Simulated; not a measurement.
Amorphous Si28C16N24CoH8, 77 atoms at 2.28 g/cm³, one PBE-relaxed geometry, zone centre. Methods: PBE, scalar-relativistic without spin-orbit coupling; r2SCAN, scalar-relativistic without spin-orbit coupling; HSE06, scalar-relativistic without spin-orbit coupling. Plane waves to 420 eV (r2SCAN 500 eV); exact exchange is cut at the cell's faces. In the spin-polarised cell the level spacing at the Fermi energy can part levels of unlike spin. So small a spacing is comparable to the bands' dispersion over the zone, so it is a value of this cell and mesh.

Preparation: random packing, a CHGNet melt and quench, and a DFT relaxation. N atoms were pushed apart under 1.9 Å during the dynamics, to hinder bonds among them. The hot cell started wider than the set density and was brought back towards it in steps. It is the lowest in DFT energy of 2 quenches. It is a model cell: composition and starting density were chosen by hand, and all elements were melted together. No dispersion term was used. Its density started from a set value of 2.39 and ended at 2.28 g/cm³. The simulated quench (nominally 630 K/ps over its main leg) is rapid and tends to freeze in more defects than a deposited or slowly cooled glass has. A cell of this size samples the disorder only roughly. The volume was free in the relaxation, at fixed shape. Stress components on the final sampling reach 2.1 GPa. On a 2×2×2 Γ-centred mesh force components of up to 0.21 eV/Å stay, since the relaxation ran on the zone centre alone.

The relaxation ran on the zone centre alone. At PBE the level spacing at the Fermi energy is 0.12 eV on a 2×2×2 Γ-centred mesh, and the spacing at the zone centre alone 0.35 eV.

Task: What zone-centre spacing does r2SCAN give, roughly?

Result: 0.49 eV (+0.14 eV against PBE).

Task: What zone-centre spacing does HSE06 give, roughly?

Result: 0.98 eV (+0.63 eV against PBE).

The highest filled and the lowest empty state spread over these numbers of atoms (participation numbers): PBE: 12.9 and 22.5; r2SCAN: 12.9 and 23.2; HSE06: 11.8 and 21.5.
